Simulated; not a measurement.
Worked example: zone-centre phonon calculation of KMgH₃ (Pm-3m, 5 atoms in the cell).

Computed with LDA (PW92), default PAW files made with PBE (plane waves).

```
KMgH3
1.0
    3.96816     0.00000     0.00000
    0.00000     3.96816     0.00000
    0.00000     0.00000     3.96816
K Mg H
1 1 3
Direct
  0.00000   0.00000   0.00000
  0.50000   0.50000   0.50000
  0.50000   0.00000   0.50000
  0.00000   0.50000   0.50000
  0.50000   0.50000   0.00000
```

Reference input (self-consistent single point, DFT, LDA (PW92), plane waves, default PAW files made with PBE): basis.ecutwfc = 420 eV; kpoints.mp_grid.grid = 6 6 6; hamiltonian.xc = lda; hamiltonian.pseudopotentials = {kind: paw} (the program's default PAW files); scf.occupations.method = fixed. This run's input differs from it in these lines:

```diff
@@ -20,6 +20,7 @@
   occupations: { method: fixed }
-output:
-  forces: true
-  eigenvalues: true
-  stress: true
+  convergence: { dr2_threshold: 1.0e-09 eV }
+phonons:
+  method: dfpt
+  dielectric: true
+  rigid_motions: translations
```

Output (repeated stretches shortened):

```
SCF iter   1: F=—  HF=-3446.351364 eV  |F-HF|=—  |Δ(HF+E_count)|=         —  Δρ=1.18e-2  dr2=6.22e-2  ethr=1.77e-3  ⟨swp⟩=4.7  Hψ=5937  notcnv=0  defer=197
all-band conjugate gradients solve this SCF's bands
preconditioner: auto → Resta (q_TF=auto, 2.293 Å⁻¹)
SCF iter   2: F=—  HF=-3446.329090 eV  |F-HF|=—  |Δ(HF+E_count)|=   2.23e-2  Δρ=5.17e-3  dr2=1.28e-2  ethr=2.83e-4  ⟨swp⟩=1.6  Hψ=2039  notcnv=0  defer=207
   [... lines left out ...]
SCF iter   4: F=—  HF=-3446.324111 eV  |F-HF|=—  |Δ(HF+E_count)|=   1.83e-5  Δρ=7.71e-5  dr2=2.08e-6  ethr=2.23e-7  ⟨swp⟩=1.9  Hψ=1503  notcnv=0  defer=154
SCF iter   5: F=—  HF=-3446.324112 eV  |F-HF|=—  |Δ(HF+E_count)|=   9.35e-7  Δρ=9.85e-6  dr2=4.90e-8  ethr=9.46e-9  ⟨swp⟩=2.4  Hψ=1765  notcnv=0  defer=80
SCF iter   6: F=—  HF=-3446.324112 eV  |F-HF|=—  |Δ(HF+E_count)|=   1.12e-8  Δρ=1.87e-6  dr2=3.12e-9  ethr=2.23e-10  ⟨swp⟩=2.0  Hψ=1520  notcnv=0  defer=80
SCF iter   7: F=-3446.324112 eV  HF=-3446.324112 eV  |F-HF|=9.09e-13  |Δ(HF+E_count)|=  5.50e-10  Δρ=2.90e-7  dr2=3.02e-11  ethr=4.55e-12  ⟨swp⟩=11.3  Hψ=8503  notcnv=0
SCF 1 converged in 7 iterations: F = -3446.324112 eV  dr2 = 3.02e-11
DFPT response loops at Γ: preconditioner auto → none (the input reference at scf.mixing.eps_inf says where Resta's filter doesn't serve); β = 0.50 …
── the response to a field inside a basis, on 6×6×6 k-points: an SCF that follows is theirs, and a resumed run solves both again ──
Crystal: 5 atoms, lattice volume = 62.484 Å³
Bands: 12, of which v1, the nominal top of the filled ones, is band 11 counted from 1 (10 counted from 0)
k-points: 10 of 216
Initial density: handed on by an earlier stage of this run
Initial wavefunctions: pseudopotential atomic-orbital guess (no wavefunctions were taken with the density)
Eigensolver: Dense (10 Hₖ)
   [... lines left out ...]
Free energy (F): -3446.324112 eV
Fermi energy:    3.282776 eV
   [... lines left out ...]
       1296.19      1            37.2576
  optical modes at Γ + LO–TO along q̂ = [0.0000, 0.0000, 1.0000]:
      ω (cm⁻¹)  modes    IR ((D/Å)²/amu)
        184.31      2             0.4625
        186.45      1             0.0337
        574.83      2            98.5399
        624.47      3             0.0000
        833.31      1            30.4376
       1198.06      2            36.4555
       1296.19      1            37.2576
```

The ground state converged in 7 iterations; with the second SCF, for the response to a field, the run took 11 in all. 

Summary of the result:
```
Quantity                                                                                                                                                   Value
----------------------------------------------------------------------------------------  ----------------------------------------------------------------------
Free energy E − TS (on the zero of these files)                                                                                                    -3446.3241 eV
Top of the valence band (on the code's own zero)                                                                                                         3.28 eV
Gap on the k-point mesh                                                                                                                                  2.20 eV
Zone-centre frequencies (cm⁻¹; negative means imaginary)                                  0, 0, 0, 184, 184, 184, 575, 575, 575, 624, 624, 624, 1198, 1198, 1198
ε∞ at this k-point mesh, which may be far from converged in small-gap cells (xx, yy, zz)                                                        3.79, 3.79, 3.79
Born charges at this mesh (mean of the diagonal, e)                                                                   K 0.97, Mg 1.87, H -0.94, H -0.94, H -0.94
```

The starting cell comes from a database of computed structures (which also holds hypothetical and non-ambient phases and stackings), without a prior relaxation at this level. Its lattice was rescaled by up to half a per cent. The frequencies listed for the zone centre hold no LO-TO term.

Cost on one core of a shared machine: roughly 50 s.

Keys are those of the program.
